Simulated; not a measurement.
## How the cohesive energy of CsCl-type AlRh (structure not from a measured cell) moves with the method

No measured value is used here.

```csv
level (code),value (eV/atom),cell (Å³/atom)
PBE,5.66,13.52
PBEsol,?,13.12
r²SCAN,5.68,13.20
```

Question: Complete the blanks.

Answer: 
- PBEsol, value (eV/atom): 6.34

PBE, PBEsol, r²SCAN: the relaxation could not lower the start's symmetry, so the cell can be a saddle point above a distorted one. Each level is taken at its own relaxed cell. Cutoffs differ between the levels. The program's density-functional and Hartree–Fock values are scalar-relativistic unless marked +SOC, with PAW data made under PBE.
